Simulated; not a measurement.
Element substitutions in Co3Mo

The parent structure is Co₃Mo (space group P6_3/mmc, No. 194; a = 5.039 Å, c = 4.030 Å; weakly magnetic (sensitive to the mesh)).

Each row replaces one element on all its sites; cell and atoms are relaxed.

Level of theory: Kohn–Sham DFT with the PBEsol functional, run with PAW and 420 eV plane waves, no spin-orbit coupling.

| change | shortest interatomic distance | c/a ratio |
|---|---|---|
| base | 4.622 bohr | 0.800 |
| Co → As | 4.931 bohr | 0.792 |
| Mo → S | ? | ? |
| Co → Rh | ? | ? |

Question: Some entries are withheld; estimate them.

Answer: 
- Mo → S, shortest interatomic distance: 4.487 bohr
- Mo → S, c/a ratio: 0.743
- Co → Rh, shortest interatomic distance: 5.043 bohr
- Co → Rh, c/a ratio: 0.795

Other magnetic orders, which the real material may have, were not ruled out. Whether these cells are dynamically stable was not tested. As relaxed here, MoAs3 is a hypothetical phase, not in the database extracts checked. For Co3S in this form, whether it has been made was not checked. Starting moments died away, wholly or in part, for the base and Mo → S; another magnetic solution may exist. Spin-polarised in the final run: base and Co3S; the other runs are not. MoAs3 has a high density of states at the Fermi level and may be magnetic at this level.
